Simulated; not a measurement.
Functionals compared on the (111) surface of antifluorite Mg2Si in its 1x1 cell (cut with top plane Mg, bottom plane Mg), outermost plane spacing 0.92 Å in the ideal cut, in the program (plane waves, PAW). The structure was relaxed with PBE; the other rows are single points on it, each with its references at the same level. Cutoff 420 eV (500 eV for r2SCAN). HSE06 used the coarser mesh 4x4x1.

Model: 12-atom slab, Mg8Si4, 12.9 Å thick at the start, 7x7x1 mesh, Fermi-Dirac 0.025 eV, dipole correction, all atoms relaxed; start symmetry kept, larger cells not searched; no spin, no spin-orbit, no U. These notes are the PBE run's.

A dash marks a value that is undefined for that row or was read on another mesh.

```tsv
functional	surface energy (J/m²)	gap of the slab on its k-mesh (eV)	highest filled level below the top vacuum level (eV)	rough cost of the single point
PBE	0.58	0.53	3.29	–
LDA	0.68	0.47	3.49	roughly 24 core-seconds
PBEsol	0.65	0.47	3.34	about 21 core-seconds (a rough figure)
RPBE	(withheld)	(withheld)	(withheld)	around 26 core-seconds (rough)
r2SCAN	0.66	0.80	3.36	roughly 60 core-seconds
HSE06	0.51	–	–	about 6 core-minutes (a rough figure)
```

Some entries are withheld; supply them.


- RPBE, surface energy (J/m²): 0.52
- RPBE, gap of the slab on its k-mesh (eV): 0.57
- RPBE, highest filled level below the top vacuum level (eV): 3.20

The program is a first-principles code.
